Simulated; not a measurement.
**A computed series for BaAg2GeS4: response to strain**

Start from BaAg₂GeS₄ (space group I-42m, No. 121).

```
BaAg2GeS4
1.0
   -3.36319     3.36319     4.02520
    3.36319    -3.36319     4.02520
    3.36319     3.36319    -4.02520
Ge Ag S Ba
1 2 4 1
Direct
  0.50000   0.50000   0.00000
  0.75000   0.25000   0.50000
  0.25000   0.75000   0.50000
  0.53375   0.53375   0.38351
  0.46625   0.84976   0.00000
  0.15024   0.15024   0.61649
  0.84976   0.46625   0.00000
  0.00000   0.00000   0.00000
```

Strains are applied to the cell and any free atomic positions relax.

The values are results of DFT with PBEsol, PAW potentials and a 420 eV plane-wave cutoff, no spin-orbit coupling, not measurements.

Notes on the quantities. pressure: mean of the normal stresses, compression positive.

```json
[
 {"isotropic strain (%)": "-3", "pressure (GPa)": "6.8"},
 {"isotropic strain (%)": "-2.25", "pressure (GPa)": "4.8"},
 {"isotropic strain (%)": "-1.5", "pressure (GPa)": "?"},
 {"isotropic strain (%)": "-0.75", "pressure (GPa)": "1.4"},
 {"isotropic strain (%)": "0", "pressure (GPa)": "0.0"}
]
```

Task: Fit P = P₀ − Bδ + Cδ² with δ = (1 + ε)³ − 1 to the rows shown and predict the withheld row.

Result: Least squares on the printed values gives P₀ = 0.0 GPa, B = 57.1 GPa (at held cell shape), C = 237 GPa (largest residual 0.0 GPa); this predicts 3.0 GPa, and the run gives 3.0 GPa, in agreement.

Stability against distortions was not tested.
